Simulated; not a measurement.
Start from CsSnBr3 in the cubic perovskite structure (space group Pm-3m, No. 221; a = 5.828 Å).

The values are results of r2SCAN, scalar-relativistic without spin-orbit coupling, not measurements.

One change was made to it. Results:

The band gap decreases by 0.17 eV, from 0.64 eV to 0.47 eV; the density grows by 0.12 g/cm³, from 4.12 g/cm³ to 4.24 g/cm³.

Problem. Which of these changes matches the shifts?
A. pressure 7.5 GPa
B. pressure 1.5 GPa
C. pressure 5 GPa
D. pressure 0.3 GPa
E. pressure 0.7 GPa

Solution. E, pressure 0.7 GPa. For comparison, the band gap in the other runs: pressure 0.3 GPa gives 0.57 eV; pressure 7.5 GPa gives zero; pressure 5 GPa gives zero; pressure 1.5 GPa gives 0.28 eV.

Load acts through the strain it causes; cell and atoms are relaxed under it. No phonon test of stability was made. Competing high-pressure phases were not computed. The final runs are not spin-polarised. Many cubic perovskites are stable only at high temperature; tilts and polar distortions were not tested. The zero or small gap of CsSnBr3 under pressure 7.5 GPa, CsSnBr3 under pressure 5 GPa and CsSnBr3 under pressure 1.5 GPa can change with the level of theory.
